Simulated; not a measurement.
Input and output of a self-consistent single point for a (101) slab of AlP (cut from a parent of space group no. 216; 16 atoms in the cell) (unnamed code).

Level of theory: BLYP, PAW files made with PBE (plane waves; the unnamed code).

```
CELL_PARAMETERS angstrom
      5.47297     0.00000     0.00000
      0.00000     7.73995     0.00000
      0.00000     0.00000    17.80500
ATOMIC_POSITIONS crystal
  Al 0.00444 0.62684 0.44925
  Al 0.50791 0.37006 0.33812
  Al 0.98051 0.11929 0.44170
  Al 0.50368 0.87374 0.33669
  Al 0.99536 0.12732 0.65342
  Al 0.50723 0.87362 0.55370
  Al 0.97949 0.61430 0.66297
  Al 0.47712 0.37078 0.55261
  P  0.26935 0.14230 0.34067
  P  0.74245 0.37481 0.44794
  P  0.24463 0.61862 0.33390
  P  0.74407 0.88122 0.45065
  P  0.28051 0.62796 0.55474
  P  0.76186 0.85870 0.66917
  P  0.25271 0.13061 0.55140
  P  0.74868 0.38984 0.66306
```

Reference input (self-consistent single point, DFT, PBE, plane waves, PAW files): kpoints.mp_grid.grid = 5 4 1; hamiltonian.xc = pbe; hamiltonian.pseudopotentials = {kind: paw} (the program's default PAW files); scf.occupations.method = methfessel_paxton; scf.occupations.width = 0.2 eV. This run's input differs from it in these lines:

Unnamed-code input:
```diff
@@ -27,3 +27,3 @@
 hamiltonian:
-  xc: pbe
+  xc: blyp
   pseudopotentials:
```

The program printed (abridged):

```
SCF iter   1: F=—  HF=-10414.640283 eV  |F-HF|=—  |Δ(HF+E_count)|=         —  Δρ=3.69e-2  dr2=2.22e1  ethr=3.10e-3  ⟨swp⟩=9.6  Hψ=3296  notcnv=0
all-band conjugate gradients solve this SCF's bands
preconditioner: auto → Resta (q_TF=auto, 1.809 Å⁻¹)
SCF iter   2: F=—  HF=-10408.669475 eV  |F-HF|=—  |Δ(HF+E_count)|=    5.97e0  S|Δr|=    0.00e0  Δρ=1.47e-2  dr2=2.02e0  ethr=3.10e-3  ⟨swp⟩=4.0  Hψ=1110  notcnv=0  defer=128
   [... lines left out ...]
SCF 1 converged in 11 iterations: F = -10408.357623 eV  dr2 = 1.20e-8
Stability not checked (fill_not_monotonic)
Free energy (F): -10408.357623 eV
Internal energy: -10408.358503 eV  (E = F + TS)
E sigma→0 (E₀):  -10408.357843 eV
Entropy (-TS):   0.000880 eV (0.055 meV/atom)
Fermi energy:    0.275969 eV
--- Forces (eV/Å), atoms counted from 1 ---
  atom   1  Al     0.30144889    -0.07188386    -0.16904085
  atom   2  Al    -0.63878706     1.49712417     1.11942267
  atom   3  Al     1.07248547     1.04834685     0.07298475
  atom   4  Al    -1.56712007     0.01426779     1.27368899
   [... lines left out ...]
  atom  16  P     -0.71862628    -2.61440447     0.70440910
--- Stress (GPa, compression-positive) ---
        0.821695       1.037406      -0.228365
        1.037398       1.928163       0.064950
       -0.228369       0.064949       0.498314
  P = ⅓ Tr σ = 1.0827 GPa (10.827 kbar)
  The stress holds the Pulay correction. Without it, at fixed plane waves, as pw.x and ABINIT print it: P = 1.0769 GPa
```

The run converged in 11 iterations. Against the reference run the largest force goes from 2.771 to 2.801 eV/Å and the gap on the mesh goes from 0.958 to 0.931 eV.

The starting cell comes from a database of computed structures (which also holds hypothetical and non-ambient phases and stackings), without a prior relaxation at this level. The slab is cut from that crystal, and its faces are unrelaxed. Its atoms were displaced at random. Spin polarisation is off, though cut faces can carry moments; a gap of a slab can lie between surface states. Forces in this geometry exceed 1 eV/Å.

Cost on one core of a shared machine: roughly 50 s.
